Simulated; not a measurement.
Response to strain in Al2CdS4

Take Al2CdS4 (space group I-4, No. 82) as the base.

```
CELL_PARAMETERS angstrom
     -2.76063     2.76063     5.07689
      2.76063    -2.76063     5.07689
      2.76063     2.76063    -5.07689
ATOMIC_POSITIONS crystal
  Al 0.50000 0.50000 0.00000
  Al 0.25000 0.75000 0.50000
  Cd 0.00000 0.00000 0.00000
  S  0.40417 0.86393 0.99603
  S  0.86790 0.40814 0.00397
  S  0.13607 0.13210 0.54024
  S  0.59186 0.59583 0.45976
```

Strains are applied to the cell and any free atomic positions relax.

Computed with an electronic-structure code, PBEsol, PAW, cutoff 420 eV, no spin-orbit coupling.

Notes on the quantities. energy relative to the base: free energy F.

```csv
isotropic strain (%),energy relative to the base (meV/atom)
0,0.0
0.75,1.4
1.5,5.5
2.25,?
3,21.1
```

Fit ΔE = Aε² + Bε³ (ε in %) to the rows shown and predict the withheld row.

Least squares on the printed values gives A = 2.54 and B = -0.066 meV/atom (largest residual 0.0 meV/atom); this predicts 12.1 meV/atom, and the run gives 12.1 meV/atom, in agreement.

No phonon test of stability was made.
